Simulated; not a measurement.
We consider MnNi3 (Pm-3m, No. 221; start COD 1523338), described by PBE (plane waves, PAW).

Settings: plane-wave cutoff 520 eV, spin-polarised with parallel moments, scalar-relativistic PAW data made under PBE.

Cell (relaxed at this level):

```xyz
4
Lattice="3.5658 0.0000 0.0000 0.0000 3.5658 0.0000 0.0000 0.0000 3.5658" Properties=species:S:1:pos:R:3 pbc="T T T"
Ni     0.0000     1.7829     1.7829
Ni     1.7829     0.0000     1.7829
Ni     1.7829     1.7829     0.0000
Mn     0.0000     0.0000     0.0000
```
Starting moments (μB, in the order of the record's atoms Ni Ni Ni Mn): 2.0 2.0 2.0 4.0.

Question: Give the computed magnetic moment (largest site, within a sphere).

Answer: 
* **magnetic moment (largest site, within a sphere)**: 3.17 μB

Note: the magnetic order was assumed, not searched for or taken from measurement; the relaxation could not lower the start's symmetry, so the cell can be a saddle point above a distorted one.

Moments are spin moments.

The computed numbers hold no vibrational or temperature effects.

The result took about 6 core-minutes (a rough figure).
